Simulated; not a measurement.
```yaml
crystal:
  lattice:
    - [3.93647, 0.00000, 0.00000]
    - [0.00000, 3.93647, 0.00000]
    - [0.00000, 0.00000, 30.67848]
  atoms:
    - { symbol: Ca, position: [0.00000, 0.00000, 0.00230] }
    - { symbol: O, position: [0.50000, 0.50000, 0.99779] }
    - { symbol: Ti, position: [0.50000, 0.50000, 0.06200] }
    - { symbol: O, position: [0.50000, 0.00000, 0.05955] }
    - { symbol: O, position: [0.00000, 0.50000, 0.05955] }
    - { symbol: Ca, position: [0.00000, 0.00000, 0.12834] }
    - { symbol: O, position: [0.50000, 0.50000, 0.12358] }
    - { symbol: Ti, position: [0.50000, 0.50000, 0.18780] }
    - { symbol: O, position: [0.50000, 0.00000, 0.18551] }
    - { symbol: O, position: [0.00000, 0.50000, 0.18551] }
    - { symbol: Ca, position: [0.00000, 0.00000, 0.25392] }
    - { symbol: O, position: [0.50000, 0.50000, 0.24942] }
    - { symbol: Ti, position: [0.50000, 0.50000, 0.31373] }
    - { symbol: O, position: [0.50000, 0.00000, 0.31143] }
    - { symbol: O, position: [0.00000, 0.50000, 0.31143] }
    - { symbol: Ca, position: [0.00000, 0.00000, 0.37902] }
    - { symbol: O, position: [0.50000, 0.50000, 0.37525] }
    - { symbol: Ti, position: [0.50000, 0.50000, 0.43953] }
    - { symbol: O, position: [0.50000, 0.00000, 0.43706] }
    - { symbol: O, position: [0.00000, 0.50000, 0.43706] }
    - { symbol: Sr, position: [0.00000, 0.00000, 0.50386] }
    - { symbol: O, position: [0.50000, 0.50000, 0.50227] }
    - { symbol: V, position: [0.50000, 0.50000, 0.56616] }
    - { symbol: O, position: [0.50000, 0.00000, 0.56525] }
    - { symbol: O, position: [0.00000, 0.50000, 0.56525] }
    - { symbol: Sr, position: [0.00000, 0.00000, 0.62807] }
    - { symbol: O, position: [0.50000, 0.50000, 0.62757] }
    - { symbol: V, position: [0.50000, 0.50000, 0.68968] }
    - { symbol: O, position: [0.50000, 0.00000, 0.68948] }
    - { symbol: O, position: [0.00000, 0.50000, 0.68948] }
    - { symbol: Sr, position: [0.00000, 0.00000, 0.75215] }
    - { symbol: O, position: [0.50000, 0.50000, 0.75155] }
    - { symbol: V, position: [0.50000, 0.50000, 0.81416] }
    - { symbol: O, position: [0.50000, 0.00000, 0.81383] }
    - { symbol: O, position: [0.00000, 0.50000, 0.81383] }
    - { symbol: Sr, position: [0.00000, 0.00000, 0.87694] }
    - { symbol: O, position: [0.50000, 0.50000, 0.87569] }
    - { symbol: V, position: [0.50000, 0.50000, 0.93803] }
    - { symbol: O, position: [0.50000, 0.00000, 0.93786] }
    - { symbol: O, position: [0.00000, 0.50000, 0.93786] }
```

Calculation: PBE (plane waves to 420 eV, PAW). No spin–orbit coupling; the runs are not spin-polarised. Its k-point mesh 9×9×2, Fermi–Dirac width 0.05 eV.

Q: This cell holds two materials in layers. Name them, and give its main results.

A: A (001) superlattice of 4 unit cells of CaTiO3 and 4 of SrVO3 (both in the cubic perovskite type), in-plane lattice that of SrTiO3; the cell holds Ca4O24Ti4Sr4V4 (CaTiO3 held in this type, which need not be the stable form; untilted, as the cell's symmetry holds it, where a distortion can lie lower; ending in P4mm with a mean c/a of 0.97, so no longer cubic).
```
Item                                                                                      Result
-------------------------------------------------------------------------  ---------------------
strain of bulk CaTiO3 held on this lattice, in plane and along the normal  +1.40 %, then -0.79 %
strain of bulk SrVO3 held on this lattice, in plane and along the normal   +2.03 %, then -1.38 %
slope of the mean potential energy in CaTiO3                                      -2.6 MV/cm × e
```
